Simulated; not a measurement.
# BaHfO3: strain along the normal

BaHfO3 (cubic perovskite, Pm-3m, 14.373 Å³/atom at rest) under an equal strain ε in the (001) plane with the normal axis free, as in a coherent film. PBEsol in a plane-wave DFT program (PAW, default set), 420 eV, 8×8×8 Γ-centred mesh, Fermi-Dirac smearing 0.05 eV; ions are relaxed within the symmetry of each cell.

Here s stands for strain and y for normal strain.

```
strain (%)  normal strain (%)
----------  -----------------
-3.00                       ?
-1.20                    0.60
-0.60                    0.29
0.00                     0.00
0.60                    -0.28
1.20                    -0.56
```

**Question.** Fit y against s with a straight line, and predict the withheld value at s = -3.00.

**Answer.** Means: s 0, y 0.010. About the means, the sum of products is -1.7340 and the sum of squares of s is 3.6000; the slope is their ratio. Least squares gives y = 0.010 - 0.4817·s. Residuals (row less fit): 0.012, -0.009, -0.010, -0.001, 0.008; standard error 0.011 (degrees of freedom: 3). The slope, -0.48 ± 0.01, is the elastic response of the normal axis, −2C12/C11 for this plane. At the withheld row, y = 0.010 - 0.4817 × (-3.0) = 1.455%. The calculation gives 1.58%, 0.125% above the prediction (5.8 % of the range of y in the table). The row lies outside the fitted rows, so this is an extrapolation. From the scatter of the fitted rows alone, a prediction at this place has a standard error of 0.022%, so the miss is 5.7 times that.

One order more, fitted to all 11 runs of the series, follows each within 0.01, so the miss is the next term of a smooth law. The primitive cell can neither tilt nor turn polar against its symmetry, as such crystals can under strain. Rows are the converged runs of the series near zero and its far end; series whose fitted rows scatter by over a few per cent of the range, as at a crossing or softening among them, aren't shown in this form. Most that stay on the fit to the last digits aren't either.
